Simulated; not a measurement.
Structure of amorphous Si26O36C8 (periodic cell):

```xyz
70
Lattice="10.1611 -0.1665 -0.0315 -0.1665 10.1555 -0.1631 -0.0315 -0.1631 10.1284" Properties=species:S:1:pos:R:3 pbc="T T T"
Si     9.8197     7.4941     3.3404
Si     5.8376     5.2796     5.8607
Si     5.7234     2.9006     3.7038
Si     7.4382     3.9837     8.3558
Si     0.0694     0.6113     3.1890
Si     0.9102     2.0229     0.6392
Si     1.3712     5.2097     8.1269
Si     3.3048     9.5918     5.4252
Si     0.7083     4.9939     3.7366
Si     9.0361     3.7757     1.4117
Si     7.6734     8.8105     6.5288
Si     6.8514     2.9841     1.0167
Si     8.7361     1.4250     6.8403
Si     6.5631     7.6727     9.0506
Si     3.6438     6.5974     9.8138
Si     8.8217     5.5389     9.4264
Si     5.4818     9.5967     4.0444
Si     1.7015     1.2193     6.8436
Si     8.2062     0.9489     4.5880
Si     2.4243     2.5723     4.3870
Si     3.3661     7.0275     6.7834
Si     0.6840     5.9049     5.9661
Si     9.1191     7.2575     5.5584
Si     5.8435    10.0259     0.9828
Si     3.1171     9.0574    -0.1462
Si     3.1377     3.7065    -0.0669
O      1.9976     3.8548     8.7573
O      4.2406     9.8555     0.7456
O      9.9674     3.0600     0.2328
O      5.7076     3.9654     4.9223
O      6.9631     9.6238     5.0052
O      1.6674     9.7945     0.2500
O      6.5391     1.3798     0.9143
O      6.4995     8.1390     7.4581
O      5.8570     3.5650     2.2125
O      6.6017     4.8453     7.2383
O      5.2174     6.7599     9.3334
O      2.1012     4.0743     3.7782
O      0.1681     1.7168     7.0633
O      3.3410     5.3869     0.4627
O      8.2536     0.0086     7.5207
O      0.8172     6.4706     2.9722
O      2.7606     6.3403     8.2832
O      1.2801     1.5432     3.7954
O      0.2340     5.9486     9.0413
O      6.4727     6.4550     4.9484
O      4.4076     5.8845     6.3200
O      7.0699     1.9170     3.9039
O      1.8838    -0.0654     5.7705
O      0.2520     9.1659     2.9691
O      7.9913     6.9278     9.2178
O      6.0984     9.5942     2.5478
O     10.0291     0.9922     1.6431
O      7.1206     7.0055     2.1555
O      8.8977     5.3239     0.8820
O      4.2818     8.5048     4.4475
O      6.5148     3.4614     9.6362
O      2.3397     2.5257     6.0429
O      9.7456     3.8727     2.9150
O      6.6323     9.1146    -0.0922
O      8.0124     2.6775     7.5523
O      2.0653     6.8853     5.7955
C      1.5564     0.5180     9.6156
C      4.4593     0.7694     4.7093
C      3.0178     9.4542     8.1936
C      7.7598     6.6792     4.4549
C      7.9443     7.0181     3.0864
C      4.1791     1.9490     4.0989
C      3.5590     8.8242     7.0758
C      2.3221     0.4757     8.4313
```

Method: PBE, scalar-relativistic without spin-orbit coupling (plane waves to 420 eV, PAW).

Preparation: random packing, a CHGNet melt and quench, and a DFT relaxation. O atoms were pushed apart under 1.9 Å during the dynamics, to hinder bonds among them. The hot cell started wider than the set density and was brought back towards it in steps. It is the lowest in DFT energy of 2 quenches. It is a model cell: composition and starting density were chosen by hand, and all elements were melted together. No dispersion term was used. Its density started from a set value of 2.42 and ended at 2.23 g/cm³. Cooling (nominally 400 K/ps over its main leg) ran many orders faster than in experiment, which tends to leave more defects and strain. A cell of this size samples the disorder only roughly. Volume and shape were free in the relaxation.

Neighbours within Si-Si 2.60 Å, Si-O 2.06 Å, Si-C 2.19 Å, O-O 1.58 Å, O-C 1.60 Å, C-C 1.78 Å count as bonded. Two cations that share two anions don't count as bonded, nor two that share one unless they lie closer than Si-Si 2.38 Å, Si-C 2.00 Å, C-C 1.63 Å.

Task: Give the coordination numbers, mean bond lengths and angles.

Result: 
| Property | Value |
|---|---|
| Mean coordination of Si | 3.88 (1 with 2, 1 with 3, 24 with 4) |
| Mean coordination of O | 2.03 (1 with 1, 33 with 2, 2 with 3) |
| Mean coordination of C | 3.00 (8 with 3) |
| Mean Si-O bond | 1.665 Å (spread 0.059 Å, 70 counted) |
| Mean Si-Si bond | 2.374 Å (spread 0.056 Å, 10 counted) |
| Mean Si-C bond | 1.869 Å (spread 0.032 Å, 11 counted) |
| Mean C-C bond | 1.409 Å (spread 0.034 Å, 5 counted) |
| Bond angle at Si | mean 109.0°, spread 11.3° |
| Bond angle at O | mean 135.8°, spread 18.8° |
| Bond angle at C | mean 118.1°, spread 13.0° |

Task: Which atoms depart from the most common coordination of their element?

Result: Si6 has 3 (O29 1.68 Å, O53 1.70 Å, C63 1.89 Å); Si26 has 2 (O27 1.74 Å, O40 1.77 Å); O31 has 3 (Si17 1.77 Å, Si11 1.87 Å, Si19 1.92 Å); O43 has 3 (Si21 1.76 Å, Si15 1.79 Å, Si7 1.80 Å); O54 has 1 (C67 1.24 Å).
